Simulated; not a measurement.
Structures of equal composition on the (111)A surface of zinc-blende GaAs (Ga plane on top): 2x2 O adatom at H3; 2x2 O adatom at T4. The slabs share one bottom face, and each structure is named by its start. These are constructed structures in small cells; real faces may alloy, dewet or reconstruct in larger ones, and not all known structures of the face are among them. Slabs of about 14 Å with all that they carry, Fermi-Dirac smearing of 0.025 eV. Bottom of the slabs: H caps. Relaxed from the named starts with such symmetry as they have, on meshes of like density; energies extrapolated to zero smearing; no spin-orbit coupling, no U. Spin-polarised runs, if any, are marked in brackets, and their order is one that fits the cell; the others ran without spin. Where a second, spin-polarised start was run, the lower counts.

Host crystal: zinc-blende GaAs, with a band gap (PBE, scalar-relativistic without spin-orbit coupling).

The numbers are results of PBE (plane waves to 420 eV, PAW), not measurements.

Rank these by energy per 1x1 cell (lowest first), as PBE gives it.

2x2 O adatom at T4 (0.000 eV (2 Ga–O bonds formed; 1 As–O bonds broke) [spin start, no net moment], no gap over 0.04 eV on the mesh), 2x2 O adatom at H3 (0.122 eV [spin, 0.7 μB a cell], no gap over 0.04 eV on the mesh)
